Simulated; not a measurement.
Consider FeSb2 (space group Pnnm, No. 58; a = 5.773 Å, b = 6.429 Å, c = 3.119 Å; non-magnetic). Axes: x, y, z lie along a, b, c of the conventional cell.

The values are results of PBEsol, PAW, 420 eV (no spin-orbit coupling), not measurements.

Strains are applied to the cell and any free atomic positions relax; under biaxial strain the out-of-plane vector relaxes too.

One change was made to it. Results:

```tsv
quantity	base	after
pressure (mean of the normal stresses, compression positive)	0.0 GPa	9.1 GPa
shortest interatomic distance	2.526 Å	2.439 Å
```

**Question.** What was done to the base?
(A) biaxial strain −0.53 %, plane normal [001], relaxed out of plane
(B) uniaxial strain ε_yy = −0.55 %
(C) uniaxial strain ε_zz = −5.70 %
(D) uniaxial strain ε_yy = −5.73 %

**Answer.** D, uniaxial strain ε_yy = −5.73 %. For comparison, the pressure in the other runs: biaxial strain −0.53 %, plane normal [001], relaxed out of plane gives 1.1 GPa; uniaxial strain ε_zz = −5.70 % gives 7.4 GPa; uniaxial strain ε_yy = −0.55 % gives 0.7 GPa.

Stability against distortions was not tested. Seeded moments were not kept for the base. All final runs are without spin polarisation.
